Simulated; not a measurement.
FeSb2 under a change: ↑↓↑↓ start, q = (1/2, 0, 1/2), 12 atoms

The parent structure is FeSb2 (space group Pnnm, No. 58; a = 5.773 Å, b = 6.429 Å, c = 3.119 Å; non-magnetic).

It is then changed as follows: the moments start antiparallel in the pattern ↑↓↑↓ in a 12-atom cell (cell doubled with q = (1/2, 0, 1/2) in the reciprocal basis of the base), and the cell is relaxed again.

All numbers come from PBEsol, PAW, 420 eV (no SOC). k-mesh 8×7×15 (Γ-centred); smearing 0.05 eV (Fermi–Dirac).

```json
[
 {"quantity": "volume per atom", "base": "19.29 Å³", "changed": "19.30 Å³", "shift": "+0.001 Å³"},
 {"quantity": "shortest interatomic distance", "base": "2.526 Å", "changed": "2.526 Å", "shift": "0.000 Å"},
 {"quantity": "energy relative to the base (σ→0) (to 0.01 eV only: unlike meshes or grids)", "base": "0.00 eV/atom", "changed": "0.00 eV/atom", "shift": "0.00 eV/atom"},
 {"quantity": "band gap", "base": "zero", "changed": "zero", "shift": "–"}
]
```

With Sb present, leaving out spin-orbit coupling can change the band edges. Whether these cells are dynamically stable was not tested. Starting moments died away, wholly or in part, for ↑↓↑↓ start, q = (1/2, 0, 1/2), 12 atoms and the base; another magnetic solution may exist. The final runs are not spin-polarised. A zero or small gap of FeSb2 can be the functional's error rather than a property of the material.
